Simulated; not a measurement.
# Sensitivity of a calculation on a (001) slab of Mg (cut from a parent of space group no. 194; 4 atoms in the cell) to its settings

```
CELL_PARAMETERS angstrom
      3.09836     0.00000     0.00000
     -1.54918     2.68326     0.00000
      0.00000     0.00000    19.73920
ATOMIC_POSITIONS crystal
  Mg 0.00000 0.00000 0.69604
  Mg 0.00000 0.00000 0.43465
  Mg 0.33333 0.66667 0.30396
  Mg 0.66667 0.33333 0.56534
```

Base run A: PBE, self-consistent single point.

Its settings: basis.ecutwfc = 420 eV; kpoints.mp_grid.grid = 16 16 1; hamiltonian.xc = pbe; hamiltonian.pseudopotentials = {kind: paw} (the program's default PAW files); scf.occupations.method = methfessel_paxton; scf.occupations.width = 0.272 eV; efield.axis = 3; efield.dipole_correction = true.

The starting cell comes from a database of computed structures (which also holds hypothetical and non-ambient phases and stackings), without a prior relaxation at this level. Here the layers are stacked as in double hcp, not as in the hcp structure of ordinary magnesium. The slab is cut from that crystal, and its faces are unrelaxed. Its lattice was rescaled in the plane by a random factor within 2.5 % of one.

ΔF is the free energy per atom less that of run A. A dash stands where there is no value to compare (another energy zero or no entropy term, no result, no spin, no clean gap, or a mesh too coarse for one). Total energies depend on the potentials, the functional and any Hubbard or dispersion term, so they are compared only between runs that share all of them.

Runs:
- B: scf.convergence.dr2_threshold: default (1e-07 eV) → 0.0001 eV
- C: vacuum of 12 angstrom (first run: 12 Å); efield.axis: 3 → default; efield.dipole_correction: true → default
- D: hamiltonian.xc: pbe → lda [LDA (PW92), on PAW files made with PBE]
- E: vacuum of 22 angstrom (first run: 12 Å); efield.axis: 3 → default; efield.dipole_correction: true → default
- F: kpoints.mp_grid.grid: 16 16 1 → 10 10 1
- G: basis.precision: default → f64
- H: crystal.periodic: default → 1 1 0
- I: scf.mixing.preconditioner: default (the program chose LDOS) → kerker_dos

```csv
run,ΔF (meV/atom),largest force (eV/Å),k-points
A,0.00,0.175,30
B,0.00,0.175,30
C,0.00,0.175,30
D,–,0.051,30
E,0.03,0.175,30
F,-10.7,0.205,14
G,0.00,0.175,30
H,0.03,0.175,30
I,0.00,0.175,30
```

Run F against A: The free energy goes down by 10.7 meV/atom and the largest force goes from 0.175 to 0.205 eV/Å.

Run D against A: The largest force goes from 0.175 to 0.051 eV/Å.

Run H against A: The free energy stays essentially unchanged (within 1 meV/atom) and the largest force stays at 0.175 eV/Å.

Keys are those of the program.
